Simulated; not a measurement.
Structures of equal composition on the (111)B surface of 3C silicon carbide (C plane on top): (√3x√3)R30° Pb adatom at H3; (√3x√3)R30° Pb adatom at T4. The slabs share one bottom face, and each structure is named by its start. These are constructed structures in small cells; real faces may alloy, dewet or reconstruct in larger ones, and not all known structures of the face are among them. Slabs of about 11 Å with all that they carry, Fermi-Dirac smearing of 0.025 eV. Bottom of the slabs: H caps. Relaxed from the named starts with such symmetry as they have, on meshes of like density; energies extrapolated to zero smearing; no spin-orbit coupling, no U. Spin-polarised runs, if any, are marked in brackets, and their order is one that fits the cell; the others ran without spin. Where a second, spin-polarised start was run, the lower counts.

Host crystal: 3C silicon carbide, with a band gap (PBE, scalar-relativistic without spin-orbit coupling).

Level of theory: r2SCAN, at the PBE geometry (plane waves to 500 eV, PAW).

Q: Put the candidates in order of energy per 1x1 cell, lowest first, for r2SCAN, at the PBE geometry.

A: (√3x√3)R30° Pb adatom at H3 (0.000 eV [spin, 1.0 μB a cell], gap 0.24 eV on the mesh), (√3x√3)R30° Pb adatom at T4 (0.045 eV [spin, 1.0 μB a cell], a narrow gap of 0.15 eV by band count)
